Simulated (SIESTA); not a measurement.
# One base run on ScCl (R-3m, 4 atoms in the cell) and variants with one or two settings moved

```xyz
4
Lattice="1.7474 1.0089 9.9118 -1.7474 1.0089 9.9118 0.0000 -2.0177 9.9118" Properties=species:S:1:pos:R:3 pbc="T T T"
Sc     0.0000     0.0000    23.5151
Sc     0.0000     0.0000     6.2204
Cl     0.0000     0.0000    17.7681
Cl     0.0000     0.0000    11.9674
```
Moments meant for the start (each program seeds them in its own way; μB, in the order of the atoms Sc Sc Cl Cl): 1.0 1.0 0.0 0.0.

Base run A: LDA PW92, numerical atomic orbitals DZP, PseudoDojo LDA standard norm-conserving potentials (rewritten from UPF to PSML) (SIESTA 5.4.2), self-consistent single point.

Its settings: XC.functional = LDA; XC.authors = PW92; potentials = PseudoDojo LDA standard; PAO.BasisSize = DZP; PAO.EnergyShift = 0.01 Ry; MeshCutoff = 350 Ry; kgrid.MonkhorstPack = 7 7 7; OccupationFunction = FD; ElectronicTemperature = 1160.45 K; Spin = polarized; DM.InitSpin = [1 +1.00, 2 +1.00, 3 +0.00, 4 +0.00]; MaxSCFIterations = 150; SCF.Mixer.Method = Pulay; SCF.Mixer.Weight = 0.1; SCF.Mixer.History = 8; SCF.DM.Tolerance = 1.0E-05.

The starting cell comes from a database of computed structures (which also holds hypothetical and non-ambient phases and stackings), without a prior relaxation at this level. The magnetic order is the one reached from the typed start; others were not searched systematically. Values carry the incompleteness of an atom-centred basis. In the base run, with a pressure of about -5 GPa the cell is away from its equilibrium volume at this level.

ΔF is the free energy per atom less that of run A. A dash stands where there is no value to compare (another energy zero or no entropy term, no result, no spin, no clean gap, or a mesh too coarse for one). Total energies depend on the potentials, the functional and any Hubbard or dispersion term, so they are compared only between runs that share all of them.

| run | change | ΔF (meV/atom) | pressure (GPa) | largest force (eV/Å) | size of the net moment (μB/atom) | k-points | valence electrons |
|---|---|---|---|---|---|---|---|
| A | base | 0.00 | -5.23 | 0.570 | 0.24 | 172 | 36 |
| B | DFTU.ProjectorGenerationMethod: default → 2; DFTU.CutoffNorm: default → 0.9; DFTU.FirstIteration: default → true; DFTU.proj: default → [Sc 1, n=3 2, 7.00 0.00, 0.00 0.00] [LDA PW92+U] | – | 3.33 | 0.696 | 0.31 | 172 | 36 |
| C | MeshCutoff: 350 Ry → 245 Ry | 0.00 | -5.24 | 0.571 | 0.24 | 172 | 36 |
| D | 2 x 1 x 1 supercell, mesh divided and rounded up; kgrid.MonkhorstPack: 7 7 7 → 4 7 7; DM.InitSpin: [1 +1.00, 2 +1.00, 3 +0.00, 4 +0.00] → [1 +1.00, 2 +1.00, 3 +1.00, 4 +1.00, 5 +0.00, 6 +0.00, 7 +0.00, 8 +0.00] | 0.04 | -5.24 | 0.571 | 0.24 | 102 | 72 |
| E | ElectronicTemperature: 1160.45 K → 2320.9 K | -52.8 | -5.12 | 0.593 | 0.00 | 172 | 36 |
| F | SCF.DM.Tolerance: 1.0E-05 → default; SCF.DM.Converge: default → false; SCF.H.Converge: default → false; SCF.FreeE.Converge: default → true; SCF.FreeE.Tolerance: default → 1.0E-06 eV | 0.00 | -5.23 | 0.570 | 0.24 | 172 | 36 |
| G | MeshCutoff: 350 Ry → 250 Ry | 0.00 | -5.24 | 0.571 | 0.24 | 172 | 36 |
| H | SCF.DM.Tolerance: 1.0E-05 → 1.0E-03 | 0.00 | -5.23 | 0.570 | 0.24 | 172 | 36 |
| I | Charge.Hirshfeld: default → end; Charge.Voronoi: default → end | – | -5.23 | 0.570 | 0.24 | 172 | 36 |
| J | PAO.EnergyShift: 0.01 Ry → 0.005 Ry | -253.7 | -4.48 | 0.400 | 0.25 | 172 | 36 |

Run J against A: The free energy goes down by 254 meV/atom, the pressure goes from -5.23 to -4.48 GPa, the largest force goes from 0.570 to 0.400 eV/Å and the size of the net moment moves little (0.24 to 0.25 μB/atom).

Run C against A: The free energy stays essentially unchanged (within 1 meV/atom), the pressure moves little (-5.23 to -5.24 GPa), the largest force hardly changes (0.570 to 0.571 eV/Å) and the size of the net moment stays at 0.24 μB/atom.

Runs E lost their moments and ended non-magnetic.
